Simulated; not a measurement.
# A computed series for MgO: carrier doping

The reference is MgO (space group P6_3/mmc, No. 194; a = 3.494 Å, c = 4.194 Å; a cell from a computed database, its experimental status unchecked).

Carriers are added at fixed cell with a uniform background; the Fermi–Dirac width is that of 300 K.

Calculations: PBEsol, PAW, 420 eV (scalar-relativistic without spin-orbit coupling; not spin-polarised, so the magnetism that many holes in the O 2p bands can bring was not tested).

Notes on the quantities. Fermi level from band edge: Fermi level relative to the doped band's edge (positive inside the band; to 0.05 eV).

| change | Fermi level from band edge | gap between the host's bands |
|---|---|---|
| undoped | – | 3.27 eV |
| electrons 1.0×10^21 cm⁻³ | +0.85 eV | 3.24 eV |
| electrons 1.5×10^21 cm⁻³ | +1.05 eV | 3.23 eV |
| electrons 2.0×10^21 cm⁻³ | +1.25 eV | 3.21 eV |
| electrons 2.0×10^22 cm⁻³ | +3.30 eV | 2.88 eV |
| holes 1.0×10^21 cm⁻³ | +0.20 eV | 3.35 eV |
| holes 1.5×10^21 cm⁻³ | +0.25 eV | 3.38 eV |
| holes 2.0×10^21 cm⁻³ | +0.30 eV | 3.41 eV |
| holes 2.0×10^22 cm⁻³ | +0.40 eV | 4.53 eV |

Charged cell with a jellium background: band edges are those of the host's band count, energies are not comparable with the neutral cell, and many-body gap narrowing is missing. No phonon test of stability was made. This is not the structure that MgO has at room temperature and ambient pressure.
